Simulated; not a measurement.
**Mg, response to strain**

Consider Mg in the hcp (Mg type) structure (space group P6_3/mmc, No. 194; a = 3.1952 Å, c = 5.1966 Å; relaxed with 0.1 eV smearing). Axes: x lies along a and z along c of the hexagonal cell.

Strains are applied to the cell and any free atomic positions relax.

Calculations: PBE, PAW, 420 eV (no SOC).

Notes on the quantities. pressure: mean of the normal stresses, compression positive; energy relative to the base: free energy F.

```tsv
change	pressure	volume per atom	energy relative to the base
base	0.0 GPa	22.97 Å³	0 meV/atom
uniaxial strain ε_zz = −3.00 %	1.2 GPa	22.28 Å³	+4.5 meV/atom
uniaxial strain ε_zz = −2.50 %	1.0 GPa	22.40 Å³	+3.1 meV/atom
uniaxial strain ε_zz = −1.50 %	0.6 GPa	22.63 Å³	+1.1 meV/atom
uniaxial strain ε_zz = −1.00 %	[?]	22.74 Å³	+0.5 meV/atom
uniaxial strain ε_zz = −0.50 %	0.2 GPa	22.86 Å³	+0.1 meV/atom
uniaxial strain ε_zz = +0.50 %	-0.2 GPa	23.09 Å³	+0.1 meV/atom
uniaxial strain ε_zz = +1.00 %	-0.3 GPa	23.20 Å³	+0.5 meV/atom
uniaxial strain ε_zz = +1.50 %	-0.5 GPa	23.32 Å³	+1.0 meV/atom
uniaxial strain ε_zz = +2.50 %	-0.8 GPa	23.55 Å³	+2.8 meV/atom
```

**Question.** Some entries are withheld; estimate them.

**Answer.** 
- uniaxial strain ε_zz = −1.00 %, pressure: 0.4 GPa

Stability against distortions was not tested.
